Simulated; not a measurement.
# Response to strain in SrO

Start from SrO in the rock salt structure (space group Fm-3m, No. 225).

```xyz
2
Lattice="0.0000 2.5611 2.5611 2.5611 0.0000 2.5611 2.5611 2.5611 0.0000" Properties=species:S:1:pos:R:3 pbc="T T T"
O      0.0000     0.0000     0.0000
Sr     2.5611     2.5611     2.5611
```

Cartesian axes are those of the cell as printed.

Strains are applied to the cell and any free atomic positions relax.

Level of theory: PBEsol (PAW, without spin-orbit coupling).

Candidates:
(a) isotropic strain +1.33 %
(b) tensor shear ε_yz = +2.01 %
(c) tensor shear ε_xy = −0.88 %
(d) uniaxial strain ε_yy = −4.27 %

For the base:

The band gap is 3.20 eV.

Question: Order them by band gap, highest first.

Answer: (a) isotropic strain +1.33 % (3.22 eV), (c) tensor shear ε_xy = −0.88 % (3.17 eV), (b) tensor shear ε_yz = +2.01 % (3.14 eV), (d) uniaxial strain ε_yy = −4.27 % (2.91 eV)

No phonon test of stability was made.
